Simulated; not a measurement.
A stack in vacuum: ZrSe2 (√3×√3) on GaN-ML (2×2), twisted by 30.0° (ZrSe2 octahedral (1T); GaN-ML a predicted or substrate-bound sheet, here free; layers strained to one cell).

Method: PBE+D3(BJ) (plane waves to 420 eV, PAW). Spin–orbit coupling is left out; PBE gaps are too small against experiment. Its k-point mesh 6×6×1, Fermi–Dirac width 0.01 eV. A dipole correction is on.

Predict its spacing, binding, gap and band alignment.


| Property | Result |
|---|---|
| gap between facing atomic planes | 3.17 Å |
| step of the vacuum level across the stack (top less bottom) | +0.20 eV |
| in-plane strain of ZrSe2 against the same sheet relaxed alone | -1.4 % |
| interaction energy of the frozen layers | -22.2 meV/Å² |
| interaction energy without the D3 term at this geometry | +1.4 meV/Å² |
| PBE gap over the mesh and listed points off it | 0.26 eV |
| valence and conduction edges under the vacuum level of the lower face | 5.24 and 4.97 eV |
| valence and conduction offsets, upper less lower, from the shift of the potential inside the sheets | +0.22 and -1.75 eV |
| pair of offsets from the separate layers' vacuum levels | -0.18 and -2.16 eV |
| alignment | type I (straddling) |
